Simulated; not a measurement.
Worked example: self-consistent single point of a (001) slab of Tl (cut from a parent of space group no. 194; 4 atoms in the cell) in the unnamed code.

Method of the run: PBE (plane waves, PAW; the unnamed code).

```xyz
4
Lattice="3.4496 0.0000 0.0000 -1.7248 2.9875 0.0000 0.0000 0.0000 22.2552" Properties=species:S:1:pos:R:3 pbc="T T T"
Tl     1.7248     0.9958     9.7517
Tl     0.0000     1.9916     7.0000
Tl     1.7248     0.9958    15.2552
Tl     0.0000     1.9916    12.5035
```

Reference input (self-consistent single point, DFT, PBE, plane waves, default PAW files): basis.ecutwfc = 30.9 Ry; kpoints.mp_grid.grid = 10 10 1; hamiltonian.xc = pbe; hamiltonian.pseudopotentials = {kind: paw} (the program's default PAW files); scf.occupations.method = gaussian; scf.occupations.width = 0.0073 Ry. This run's input differs from it in these lines:

Unnamed-code input:
```diff
@@ -12,3 +12,3 @@
 basis:
-  ecutwfc: 30.9 Ry
+  ecutwfc: 21.7 Ry
 kpoints:
```

Output, abridged:

```
SCF iter   1: F=—  HF=-45775.924391 eV  |F-HF|=—  |Δ(HF+E_count)|=         —  Δρ=3.02e-3  dr2=3.42e-2  ethr=1.77e-3  ⟨swp⟩=6.4  Hψ=1975  notcnv=0
all-band conjugate gradients solve this SCF's bands
preconditioner: auto → LDOS
SCF iter   2: F=—  HF=-45775.918283 eV  |F-HF|=—  |Δ(HF+E_count)|=   6.11e-3  Δρ=1.90e-3  dr2=8.20e-3  ethr=6.58e-5  ⟨swp⟩=2.0  Hψ=957  notcnv=0  defer=8
   [... lines left out ...]
SCF iter   4: F=—  HF=-45775.915314 eV  |F-HF|=—  |Δ(HF+E_count)|=   1.94e-4  Δρ=1.22e-4  dr2=8.60e-5  ethr=1.79e-6  ⟨swp⟩=2.5  Hψ=809  notcnv=0  defer=8
SCF iter   5: F=—  HF=-45775.915291 eV  |F-HF|=—  |Δ(HF+E_count)|=   2.28e-5  Δρ=7.75e-5  dr2=4.87e-5  ethr=1.65e-7  ⟨swp⟩=2.0  Hψ=808  notcnv=0  defer=5
SCF iter   6: F=—  HF=-45775.915282 eV  |F-HF|=—  |Δ(HF+E_count)|=   9.11e-6  Δρ=1.02e-5  dr2=6.27e-7  ethr=9.37e-8  ⟨swp⟩=2.8  Hψ=801  notcnv=0  defer=5
SCF iter   7: F=-45775.915282 eV  HF=-45775.915282 eV  |F-HF|=1.33e-8  |Δ(HF+E_count)|=   9.95e-8  Δρ=3.36e-6  dr2=3.33e-8  ethr=1.92e-10  ⟨swp⟩=9.5  Hψ=2214  notcnv=0
SCF 1 converged in 7 iterations: F = -45775.915282 eV  dr2 = 3.33e-8
Free energy (F): -45775.915282 eV
Internal energy: -45775.900716 eV  (E = F + TS)
E sigma→0 (E₀):  -45775.907999 eV
Entropy (-TS):   -0.014566 eV (-3.641 meV/atom)
Fermi energy:    3.609861 eV
--- Forces (eV/Å), atoms counted from 1 ---
  atom   1  Tl     0.00000000    -0.00000000     0.10226479
  atom   2  Tl    -0.00000000    -0.00000000    -0.16948570
  atom   3  Tl     0.00000000     0.00000000     0.16948570
  atom   4  Tl     0.00000000     0.00000000    -0.10226479
--- Stress (GPa, compression-positive) ---
        1.231888       0.000000       0.000000
        0.000000       1.231888      -0.000000
        0.000000       0.000000       0.771676
  P = ⅓ Tr σ = 1.0785 GPa (10.785 kbar)
  The stress holds the Pulay correction. Without it, at fixed plane waves, as pw.x and ABINIT print it: P = -1.2983 GPa
```

The run converged in 7 iterations. Against the reference run the free energy rises by 74.9 meV/atom and the largest force goes from 0.160 to 0.169 eV/Å.

The starting cell has typed, rounded lattice constants, without a prior relaxation at this level. The slab is cut from that crystal, and its faces are unrelaxed. Its lattice was rescaled by up to half a per cent. Spin-orbit coupling is off. The cutoff lies below the one recommended for these files.
